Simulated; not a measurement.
ZrSe2: response to strain

The parent structure is ZrSe2 in the CdI2 type structure (space group P-3m1, No. 164; a = 3.735 Å, c = 6.032 Å; layered, stacked along the Cartesian z axis). Axes: x lies along a and z along c of the hexagonal cell.

Strains are applied to the cell and any free atomic positions relax; under biaxial strain the out-of-plane vector relaxes too.

Computed with PBE-D3(BJ), without spin-orbit coupling.

Notes on the quantities. pressure: mean of the normal stresses, compression positive.

```json
[
 {"change": "base", "space group": "P-3m1 (No. 164)", "shortest interatomic distance": "2.684 Å", "pressure": "0.0 GPa"},
 {"change": "biaxial strain −2.46 %, plane normal [001], relaxed out of plane", "space group": "P-3m1 (No. 164)", "shortest interatomic distance": "2.668 Å", "pressure": "2.2 GPa"},
 {"change": "biaxial strain +1.08 %, plane normal [001], relaxed out of plane", "space group": "P-3m1 (No. 164)", "shortest interatomic distance": "2.692 Å", "pressure": "-0.9 GPa"},
 {"change": "biaxial strain +3.42 %, plane normal [001], relaxed out of plane", "space group": "P-3m1 (No. 164)", "shortest interatomic distance": "2.710 Å", "pressure": "-2.6 GPa"},
 {"change": "isotropic strain +0.15 %", "space group": "P-3m1 (No. 164)", "shortest interatomic distance": "2.686 Å", "pressure": "-0.2 GPa"},
 {"change": "uniaxial strain ε_yy = −1.66 %", "space group": "C2/m (No. 12)", "shortest interatomic distance": "(withheld)", "pressure": "(withheld)"},
 {"change": "tensor shear ε_xy = +1.51 %", "space group": "P-1 (No. 2)", "shortest interatomic distance": "2.673 Å", "pressure": "0.0 GPa"},
 {"change": "tensor shear ε_xy = −1.34 %", "space group": "P-1 (No. 2)", "shortest interatomic distance": "2.675 Å", "pressure": "0.0 GPa"},
 {"change": "tensor shear ε_xz = +3.86 %", "space group": "P-1 (No. 2)", "shortest interatomic distance": "2.676 Å", "pressure": "0.3 GPa"},
 {"change": "tensor shear ε_xy = −0.30 %", "space group": "P-1 (No. 2)", "shortest interatomic distance": "2.682 Å", "pressure": "0.0 GPa"}
]
```

Problem. What belongs in the blanks?

Solution. 
- uniaxial strain ε_yy = −1.66 %, shortest interatomic distance: 2.671 Å
- uniaxial strain ε_yy = −1.66 %, pressure: 0.8 GPa

Whether these cells are dynamically stable was not tested. All final runs are without spin polarisation.
